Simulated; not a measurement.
## Refining one setting for Ag2NClO3 (Pnma, 28 atoms in the cell)

```xyz
28
Lattice="6.6120 0.0000 0.0000 0.0000 5.0771 0.0000 0.0000 0.0000 12.4050" Properties=species:S:1:pos:R:3 pbc="T T T"
Cl     2.5736     3.8078     1.1006
Cl     0.7324     1.2693     7.3031
Cl     5.8796     3.8078     5.1019
Cl     4.0384     1.2693    11.3045
O      1.3736     1.2693     3.6117
O      1.9324     3.8078     9.8142
O      4.6796     1.2693     2.5908
O      5.2384     3.8078     8.7933
N      2.3462     1.2693     4.3695
N      0.9598     3.8078    10.5721
N      5.6522     1.2693     1.8330
N      4.2658     3.8078     8.0355
Ag     1.7669     1.2693     0.4538
Ag     1.5391     3.8078     6.6563
Ag     5.0729     1.2693     5.7487
Ag     4.8451     3.8078    11.9513
O      2.8344     2.3360     4.7380
O      0.4716     2.7411    10.9405
O      6.1404     0.2026     1.4645
O      3.7776     4.8745     7.6671
O      3.7776     2.7411     7.6671
O      6.1404     2.3360     1.4645
O      0.4716     4.8745    10.9405
O      2.8344     0.2026     4.7380
Ag     0.9613     3.8078     3.1560
Ag     2.3447     1.2693     9.3585
Ag     4.2673     3.8078     3.0466
Ag     5.6507     1.2693     9.2491
```

Computed with LDA (PW92), default PAW files made with PBE (plane waves).

The starting cell comes from a database of published, mostly measured structures (it also holds non-ambient and calculated ones), without a prior relaxation at this level. Its lattice was rescaled by a random factor within 2.5 % of one. In the base run, forces exceed 1 eV/Å. The program's pressure includes its estimate of the finite-basis (Pulay) stress.

Held fixed: kpoints.mp_grid.grid = 3 4 2; hamiltonian.xc = lda; hamiltonian.pseudopotentials = {kind: paw} (the program's default PAW files); scf.occupations.method = cold; scf.occupations.width = 0.2 eV.

ΔF is the free energy per atom less that of the last row (840 eV).

The first pressure column holds the program's estimate of the finite-basis (Pulay) stress, which hides part of the cutoff error; the other is without it.

The series runs over basis.ecutwfc = 170 eV; 210 eV; 250 eV; 295 eV; 335 eV; 380 eV; 420 eV; 485 eV; 545 eV; 630 eV; 735 eV; 840 eV.

**Question.** From which setting on does the largest force stay within 0.01 eV/Å of the last one?

**Answer.** From basis.ecutwfc = 630 eV on; the one before it is off by just over 0.01 eV/Å. The last row gives 1.582 eV/Å at this level of theory and with the other settings as held. The force still falls slightly at each step there, so the answer depends on where the series ends.

| basis.ecutwfc | ΔF (meV/atom) | pressure (GPa) | largest force (eV/Å) | gap on the mesh (eV) | pressure at a fixed set of plane waves (GPa) | plane waves | iterations |
|---|---|---|---|---|---|---|---|
| 170 eV | 15594.1 | -16.29 | 1.688 | 1.413 | -566.55 | 2063 | 10 |
| 210 eV | 4831.2 | -5.00 | 0.501 | 1.547 | -219.41 | 2865 | 10 |
| 250 eV | 1471.0 | -2.58 | 1.079 | 1.456 | -81.83 | 3779 | 9 |
| 295 eV | 376.0 | -2.00 | 1.749 | 1.482 | -26.66 | 4791 | 9 |
| 335 eV | 106.6 | -2.06 | 1.731 | 1.477 | -10.31 | 5785 | 9 |
| 380 eV | 24.6 | -2.21 | 1.629 | 1.479 | -4.43 | 7019 | 9 |
| 420 eV | 6.7 | -2.25 | 1.601 | 1.480 | -2.88 | 8123 | 9 |
| 485 eV | 1.54 | -2.26 | 1.596 | 1.480 | -2.32 | 10061 | 9 |
| 545 eV | 1.03 | -2.26 | 1.593 | 1.480 | -2.28 | 12065 | 9 |
| 630 eV | 0.61 | -2.27 | 1.589 | 1.480 | -2.29 | 14977 | 9 |
| 735 eV | 0.29 | -2.28 | 1.585 | 1.480 | -2.29 | 18845 | 9 |
| 840 eV | 0.00 | -2.29 | 1.582 | 1.480 | -2.30 | 23019 | 9 |

The gap is read on the k-point mesh of the run and can differ from the gap over the whole zone at this level.

Keys are those of the program.
